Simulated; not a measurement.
```xyz
18
Lattice="3.9981 0.0000 0.0000 -1.9991 3.4625 0.0000 0.0000 0.0000 29.5175" Properties=species:S:1:pos:R:3 pbc="T T T"
Be     0.0000     0.0000    -0.0023
Te     0.0000     0.0000     2.4631
Be     0.0000     4.6166     3.2876
Te     0.0000     4.6166     5.7363
Be     0.0000     2.3083     6.5561
Te     0.0000     2.3083     9.0069
Be     0.0000     0.0000     9.8306
Te     0.0000     0.0000    12.2958
Be     0.0000     2.3083    13.1241
Te     0.0000     2.3083    15.5868
Be     0.0000     0.0000    16.4114
Te     0.0000     0.0000    18.8603
Be     0.0000     4.6166    19.6801
Te     0.0000     4.6166    22.1310
Be     0.0000     2.3083    22.9542
Te     0.0000     2.3083    25.4197
Be     0.0000     4.6166    26.2440
Te     0.0000     4.6166    28.6922
```

Calculation: PBE (plane waves to 420 eV, PAW). Scalar-relativistic, without spin–orbit coupling; with elements this heavy it can move edges by tenths of an eV. Its k-point mesh 9×9×2, Fermi–Dirac width 0.01 eV.

### Question
Which polytype is this, and how does it compare with the cubic form?

### Answer
BeTe 9H (hcchhcchc), stacking ACBABACBC, hexagonality 44 %, space group P3m1 (a stacking that need not occur in nature); +1.8 meV/atom against 3C, layer spacing over a = 0.8203 (ideal 0.8165).
